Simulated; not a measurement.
Given:

End structure of a constructed model of the (111) surface of fcc Ag, a layer of Ni in place of the second plane (bottom of the slab: a bare face, its two planes held):

```yaml
crystal:
  lattice:
    - [2.93338, 0.00000, 0.00000]
    - [-1.46669, 2.54038, 0.00000]
    - [0.00000, 0.00000, 28.00000]
  atoms:
    - { symbol: Ag, position: [0.33333, 0.66667, 0.29065] }
    - { symbol: Ag, position: [0.66667, 0.33333, 0.37619] }
    - { symbol: Ag, position: [0.00000, 0.00000, 0.46156] }
    - { symbol: Ag, position: [0.33333, 0.66667, 0.54711] }
    - { symbol: Ni, position: [0.66667, 0.33333, 0.62156] }
    - { symbol: Ag, position: [0.00000, 0.00000, 0.69543] }
```

Slab: 6 atoms, 11.7 Å thick at the start with caps and adatoms (thin: gaps and levels are the slab's own); k 15x15x1, smearing 0.1 eV, dipole-corrected; 2 atoms held, the rest relaxed; held to the start's symmetry, so lower structures may exist; spin-polarised, ending with about 0.3 μB a cell; orders that need a larger cell were not tried, no spin-orbit, no U. In PBE it lies 0.03 eV a 1x1 cell over the lowest computed structure of the same composition (a layer of Ni in place of the third plane).

### Question
Give the work function of the top face at the level PBE.

### Answer
4.35 eV
